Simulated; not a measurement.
Consider Cr₂GaC (space group P6_3/mmc, No. 194; non-magnetic; a cell from a computed database, its experimental status unchecked).

```
Cr2GaC
1.0
    2.83155     0.00000     0.00000
   -1.41578     2.45219     0.00000
    0.00000     0.00000    12.38269
Cr Ga C
4 2 2
Direct
  0.33333   0.66667   0.08499
  0.66667   0.33333   0.91501
  0.66667   0.33333   0.58499
  0.33333   0.66667   0.41501
  0.33333   0.66667   0.75000
  0.66667   0.33333   0.25000
  0.00000   0.00000   0.50000
  0.00000   0.00000   0.00000
```

Cartesian axes are those of the cell as printed.

Calculations: PBEsol, PAW, 420 eV (no spin-orbit coupling).

Now apply this change: every lattice vector is shortened by 2.78 %; the atoms relax in the strained cell.

Predict the stress tensor and what it implies for the stiffness.

Stress of the strained cell less that of the base (GPa, compression positive):
```
   20.6     0.0     0.0
    0.0    20.6     0.0
    0.0     0.0    22.8
```

Then B = −ΔP/(ΔV/V₀) with ΔV/V₀ = -0.0811 gives secant stiffness values (nonlinear terms included at this strain): B (at held cell shape, above the free-shape value) ≈ 263 GPa.

As a check, the harmonic strain energy −½ V₀ Δσ:ε is 60 meV/atom; the computed energy rise is 53 meV/atom.

Stability against distortions was not tested. Seeded moments were not kept for the base. All final runs are without spin polarisation.
